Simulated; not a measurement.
Start of a relaxation of (Ga,In)As alloy cell GaInAs2 (zinc blende start), prepared with a machine-learned potential:

```
CELL_PARAMETERS angstrom
     -5.97737     5.97709     5.97731
      5.97737    -5.97719     5.97741
      5.97737     5.97719    -5.97741
ATOMIC_POSITIONS crystal
  Ga 0.00000 0.24763 0.74763
  Ga 0.00096 0.49918 0.50228
  In 0.00000 0.74705 0.24705
  Ga 0.25000 0.00007 0.75698
  Ga 0.99904 0.00131 0.99821
  In 0.23882 0.24529 0.49253
  In 0.24135 0.49137 0.24115
  In 0.50000 0.76093 0.76093
  Ga 0.25176 0.75302 0.99890
  In 0.50382 0.00739 0.49748
  Ga 0.50000 0.24560 0.24560
  In 0.75865 0.49980 0.75002
  In 0.49618 0.49366 0.00357
  In 0.76118 0.75371 0.50647
  Ga 0.75000 0.00698 0.25007
  Ga 0.74824 0.24714 0.00126
  As 0.23609 0.50075 0.98559
  As 0.23502 0.74892 0.74872
  As 0.25008 0.99970 0.51548
  As 0.50064 0.23671 0.99986
  As 0.25095 0.23635 0.23650
  As 0.50070 0.49976 0.74960
  As 0.49930 0.74889 0.49906
  As 0.76498 0.01370 0.01390
  As 0.49936 0.99922 0.23607
  As 0.76391 0.24950 0.76466
  As 0.74905 0.48555 0.48540
  As 0.01403 0.76445 0.00038
  As 0.74992 0.76540 0.24961
  As 0.01390 0.01430 0.76420
  As 0.98610 0.25030 0.50039
  As 0.98597 0.48635 0.25042
```

Method: PBE (plane waves to 420 eV, PAW). No spin–orbit coupling. Its k-point mesh 3×3×3, Fermi–Dirac width 0.01 eV.

Held fixed: nothing of the cell; free forces relaxed under 0.03 eV/Å.

Problem. What does it relax into, and how much energy is released?

Solution. The energy falls by 0.078 eV, and the end has space group C2, which the start had and the run cannot lower.

```
CELL_PARAMETERS angstrom
     -5.96482     5.96740     5.96445
      5.96482    -5.96563     5.96268
      5.96482     5.96563    -5.96268
ATOMIC_POSITIONS crystal
  Ga 0.00000 0.25206 0.75206
  Ga 0.99205 0.49389 0.49836
  In 0.00000 0.75073 0.25073
  Ga 0.24987 0.99957 0.75821
  Ga 0.00795 0.00631 0.00184
  In 0.24173 0.24563 0.49630
  In 0.24179 0.49172 0.24129
  In 0.50000 0.75829 0.75829
  Ga 0.24813 0.75404 0.99345
  In 0.50403 0.00375 0.50034
  Ga 0.50000 0.23992 0.23992
  In 0.75821 0.49951 0.74994
  In 0.49597 0.49631 0.99972
  In 0.75827 0.75457 0.50390
  Ga 0.75013 0.00834 0.24970
  Ga 0.75187 0.24532 0.00591
  As 0.23669 0.50380 0.98627
  As 0.23263 0.74656 0.74470
  As 0.25160 0.00008 0.51714
  As 0.50157 0.23699 0.99791
  As 0.25577 0.23879 0.24031
  As 0.50153 0.50008 0.74823
  As 0.49847 0.74670 0.49855
  As 0.76737 0.01207 0.01393
  As 0.49843 0.99634 0.23542
  As 0.76331 0.24957 0.76710
  As 0.74423 0.48455 0.48303
  As 0.01324 0.76516 0.00132
  As 0.74840 0.76553 0.24848
  As 0.01426 0.01598 0.76401
  As 0.98574 0.24975 0.50172
  As 0.98676 0.48807 0.25192
```
